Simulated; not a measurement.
CoGe2 under a change: pressure 0.3 GPa

Base system: CoGe2 (space group Cmce, No. 64; a = 10.757 Å, b = 5.592 Å, c = 5.590 Å; non-magnetic; a cell from a computed database, its experimental status unchecked).

Perturbation: cell and atoms relaxed at a pressure of 0.3 GPa.

Method: PBEsol, PAW, cutoff 420 eV, spin-orbit coupling left out. Settings: 8×8×7 k-points, 0.05 eV Fermi–Dirac smearing.

The volume per atom falls by 0.03 Å³, from 14.01 Å³ to 13.98 Å³ and the density increases by 0.016 g/cm³ (8.07 g/cm³ → 8.08 g/cm³). The enthalpy H = E + PV relative to the base's energy is +0.03 eV/atom and the band gap stays zero.

Load acts through the strain it causes; cell and atoms are relaxed under it. Whether these cells are dynamically stable was not tested. Seeded moments were not kept for the base. The final runs are not spin-polarised.
